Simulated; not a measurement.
**Effective masses and thermopower of BP (Imm2)**

Consider the following.

```xyz
2
Lattice="0.0232 2.2495 2.2151 2.2495 0.0232 2.2151 2.2727 2.2727 0.0000" Properties=species:S:1:pos:R:3 pbc="T T T"
B      0.0000     0.0000     0.0048
P      1.1364     1.1364     1.1028
```

The numbers are results of r2SCAN with spin-orbit coupling, rigid bands (plane waves, PAW), not measurements. Condition of this run: biaxial stress in (110) of 8 GPa (compression positive) (the target of the relaxation). How the cell was made: cell and atoms relaxed with PBEsol, then loaded as said.

```yaml
band_gap: 1.06 eV
electron conductivity mass (300 K, dilute): 0.24 (x), 0.24 (y), 3.0 (z) mₑ
hole conductivity mass (300 K, dilute): 0.34 (x), 0.34 (y), 0.45 (z) mₑ
effective density of states N_c (300 K): 1.8e19 cm⁻³
effective density of states N_v (300 K): 7.3e18 cm⁻³
density_of_states_mass_electrons: 0.81 mₑ
density_of_states_mass_holes: 0.44 mₑ
Seebeck coefficient, n-type 1e19 cm⁻³, 300 K: -266 μV/K
Seebeck coefficient, p-type 1e19 cm⁻³, 300 K: 254 μV/K
best p-type power factor at 300 K for τ = 10 fs (best of x, y and z; densities from 1e16 to 1e21 cm⁻³ tried, whether or not they can be reached): 9.7 μW/(cm·K²) at 1e20 cm⁻³
```

x, y and z are the Cartesian axes of the cell above. Under this stress x and y are not principal axes: the conductivity tensor has a sizeable xy part, so the equal x and y masses hide a difference between the two in-plane diagonals, [110] and [1-10].

Rigid bands; masses and Seebeck coefficients take one relaxation time τ for all states and one kind of carrier; polarons and phonon drag are left out. Geometry: cell and atoms relaxed with PBEsol.
